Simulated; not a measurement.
Start from BN in the zinc blende structure (space group F-43m, No. 216; a = 3.610 Å). Axes: x, y, z lie along the cube axes.

Structures relaxed with DFT with r2SCAN, PAW potentials and a 500 eV plane-wave cutoff, without spin-orbit coupling.

Base:

Simulated powder pattern, Cu Kα, λ = 1.54184 Å (kinematic, ideal powder, no thermal factors, no anomalous dispersion; the 8 strongest lines at most, above 2 %, up to 2θ = 90°):

```tsv
2θ (°)	I/Imax (%)	hkl
43.42	100	(111)
50.57	4.8	(200)
74.32	37	(220)
```

It is then changed as follows: the cell is stretched by 0.50 % along z with no lateral relaxation, atoms relaxed at fixed cell.

After the change:

Simulated powder pattern, Cu Kα, λ = 1.54184 Å (kinematic, ideal powder, no thermal factors, no anomalous dispersion; the 8 strongest lines at most, above 2 %, up to 2θ = 90°):

```tsv
2θ (°)	d (Å)	I/Imax (%)	hkl
43.34	2.088	100	(111)
50.57	1.805	3.2	(200)
74.11	1.279	25	(202)
74.32	1.276	12	(220)
89.73	1.093	7.7	(1 1 3)
```

The indices refer to the base's conventional cell; one index is shown for lines that coincide. The line at 89.73° is not a new reflection: it belongs to the cubic {131} family, which lies just above the 90° limit in the base, and the stretch brings only the component with its largest index along z into range. The space group is now I-4m2 (No. 119).

The cells carry an imposed strain or load. Whether these cells are dynamically stable was not tested.
